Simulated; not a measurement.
## CdTe: energy against volume

CdTe (zinc blende, F-43m, 32.901 Å³/atom and stress up to 0.01 GPa in the relaxed cell, cube axes along x, y and z) under an equal strain ε along all three axes. LDA in a plane-wave DFT program (PAW, default set), 420 eV, 9×9×9 Γ-centred mesh, Fermi-Dirac smearing 0.05 eV; ions are relaxed, or left where forces stay under 0.02 eV/Å, within the symmetry of each cell.

Here V stands for volume and E for E less E0.

| volume (Å³/atom) | E less E0 (meV/atom) | pressure (GPa) |
|---|---|---|
| 30.0277 | ? | ? |
| 30.9660 | 18.44 | 3.24 |
| 31.4424 | 10.17 | 2.33 |
| 31.9236 | 4.43 | 1.50 |
| 32.4098 | 1.08 | 0.72 |
| 32.9008 | 0.00 | 0.00 |
| 33.3968 | 1.04 | -0.67 |
| 33.8977 | 4.11 | -1.28 |
| 34.4037 | 9.08 | -1.85 |
| 34.9146 | 15.84 | -2.38 |

The 9 complete rows are fitted with the third-order Birch-Murnaghan form, a cubic in V^(-2/3), E against V. With u = V^(-2/3) - 0.0974, the rows have u = 0.0040090, 0.0029821, 0.0019708, 0.0009745, -0.0000067, -0.0009734, -0.0019257, -0.0028641, -0.0037886. Least squares gives E = -0.004 + 13.6·u + 1125356·u² + 4706024·u³. Residuals (row less fit): -0.001, 0.001, 0.000, -0.002, 0.004, -0.005, 0.001, 0.002, -0.001; standard error 0.003 (degrees of freedom: 5). Its minimum lies at u = -0.0000060, so V0 = (0.0973940)^(-3/2) = 32.90. There d²E/du² = 2251000 and d³E/du³ = 2.824e7, so B0 = (4/9) × 32.90^(-7/3) × 2251000 × 0.160218 = 46.2 GPa (the last factor turns the table's units into GPa), and B0' = 4 + (2/3) × 0.0973940 × (2.824e7)/2251000 = 4.8. B0' rests on the cubic coefficient alone and has a standard error well below 0.1 from these residuals.

What does the fit predict for E at V = 30.0277, and how far is the calculated value from it?

u = 0.0061107, so E = -0.004 + 13.6 × 0.0061107 + 1125356 × 0.0061107² + 4706024 × 0.0061107³ = 43.174 meV/atom. The calculation gives 43.14 meV/atom, 0.034 meV/atom below the prediction (0.1 % of the range of E in the table). The row lies outside the fitted rows, so this is an extrapolation. The scatter of the fitted rows lies at the last printed digit.

Spin-orbit coupling is left out, which can shift these values for the heavy elements here. Other structures, which can take over under pressure, weren't tried. The same form fitted to the pressure column gives B0' = 4.8; series where the two differ by over 0.4 aren't shown. Rows are the converged runs of the series near zero and its far end, less any whose ions stayed unrelaxed beside relaxed ones; series whose fitted rows scatter by over a few per cent of the range, as at a crossing or softening among them, aren't shown in this form.
